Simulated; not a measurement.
W on the 1x1 (0001) surface of hcp Ru, one in a 2x2 cell, energies for each (25.7 Å²). Energies are against an atom of bcc W, without zero-point or thermal terms; each row is named by its start. No converged result for: 2 more starts.

Level of theory: PBE (plane waves to 420 eV, PAW).

Set-up: 17 atoms, 6.3 Å thick at the start under the adsorbate (thin: gaps and levels are the slab's own); mesh 6x6x1; 0.1 eV smearing; dipole correction on; 8 atoms held, the rest relaxed; each run with such symmetry as its start has; spin-polarised, no spin-orbit, no U, no dispersion correction.

A negative adsorption energy means that the adsorbate is more stable on the surface than in its reference. Heights count from the host atoms within 0.3 Å of the top one.

```json
[
 {"starting site": "top Ru", "E_ads (eV)": "[?]", "height (Å)": "1.68", "nearest host atom (Å)": "Ru 2.13", "bonded to": "1 Ru (next ones at 3.20 Å)", "Δ work function (eV)": "-1.54", "lateral drift (Å)": "0.0", "moment (μB)": "0.0"},
 {"starting site": "hollow Ru-Ru-Ru over Ru at depth 2.1 Å", "E_ads (eV)": "[?]", "height (Å)": "1.68", "nearest host atom (Å)": "Ru 2.34", "bonded to": "3 Ru", "Δ work function (eV)": "-1.82", "lateral drift (Å)": "0.0", "moment (μB)": "0.0"}
]
```

Task: Complete the blanks.

Result: 
- top Ru, E_ads (eV): 3.95
- hollow Ru-Ru-Ru over Ru at depth 2.1 Å, E_ads (eV): 1.73
